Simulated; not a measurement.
Effect of tensor shear ε_xy = +0.86 % on Ta

Start from Ta in the bcc (W type) structure (space group Im-3m, No. 229; a = 3.320 Å; relaxed with 0.1 eV smearing). Axes: x, y, z lie along the cube axes.

One thing is altered: tensor shear ε_xy = +0.86 % (engineering shear γ = 0.0172), atoms relaxed at fixed cell.

Calculations: Kohn–Sham DFT with the PBE functional, run with PAW and 420 eV plane waves, spin-orbit coupling left out. k-mesh 28×28×28 (Γ-centred); smearing 0.1 eV (Fermi–Dirac).

* **Space group**: Fmmm (No. 69) (base Im-3m (No. 229))
* **Shortest interatomic distance**: 2.859 Å (base 2.876 Å)
* **Energy relative to the base (free energy F)**: +1.2 meV/atom
* **Pressure (mean of the normal stresses, compression positive)**: 0.0 GPa (base 0.0 GPa)
* **Band gap**: zero (base zero)
* **Stress (xx, yy, zz, yz, xz, xy; compression positive)**: (0.0, 0.0, 0.1, 0.0, 0.0, -1.2) GPa

The cells carry an imposed strain or load. Whether these cells are dynamically stable was not tested. All final runs are without spin polarisation.
